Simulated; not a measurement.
Here is the system:

```yaml
crystal:
  lattice:
    - [0.00000, 2.07416, 2.11565]
    - [2.07416, 0.00000, 2.11565]
    - [2.07416, 2.07416, 0.00000]
  atoms:
    - { symbol: Ag, position: [0.00000, 0.00000, 0.00000] }
```

No spin polarisation.

Level of theory: PBE (PAW; 420 eV plane waves; scalar-relativistic without spin-orbit coupling). Settings: 27×27×27 k-points, 0.1 eV Fermi–Dirac smearing.

Task: Predict the space group and pressure.

Result: Space group: I4/mmm (No. 139)
Pressure (mean of the normal stresses, compression positive): -1.7 GPa

The cells carry an imposed strain or load. Stability against distortions was not tested. The cell was made from Ag in the fcc (Cu type) structure (space group Fm-3m, No. 225) by this change: uniaxial strain ε_zz = +2.00 %.
